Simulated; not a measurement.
**What biaxial strain +0.42 %, plane normal [111], relaxed out of plane does to BeSe**

The reference is BeSe in the zinc blende structure (space group F-43m, No. 216; a = 5.178 Å). Axes: x, y, z lie along the cube axes.

The change: tensile biaxial strain of 0.42 % in the plane normal to [111], as in epitaxy on a mismatched substrate; the out-of-plane cell vector and the atoms relax.

Calculations: PBE (PAW; 420 eV plane waves; scalar-relativistic without spin-orbit coupling). Settings: 11×11×11 k-points, 0.05 eV Fermi–Dirac smearing.

The volume per atom goes up by 0.12 Å³ to 17.47 Å³ and the space group becomes R3m (No. 160) (base: F-43m (No. 216)). The shortest interatomic distance stays 224.2 pm and the energy grows by 0.3 meV/atom. The band gap drops by 0.01 eV, from 2.67 eV to 2.66 eV and the gap character amounts to indirect, Γ → F. The smallest direct gap falls by 0.08 eV to 4.14 eV and the electron mass stays 0.90 mₑ along k, 0.27 mₑ across (at X). The valence-band top at Γ (three highest levels, from the VBM) changes from 0.00, 0.00, 0.00 eV to 0.00, -0.04, -0.04 eV and the valley order (the lowest conduction-band minima on the path, energy above the VBM, named in the base's zone) goes from X along ⟨100⟩ 2.67 eV; Γ 4.22 eV to X along [001] 2.66 eV; Γ 4.14 eV. The out-of-plane strain comes out as -0.15 % and the mean in-plane stress (compression positive) amounts to -0.7 GPa.

Masses are band curvatures over ±0.01 Å⁻¹ around the edge. Along k means along the line from Γ to the band edge. Stability against distortions was not tested. k-point labels follow each cell's own Brillouin zone.
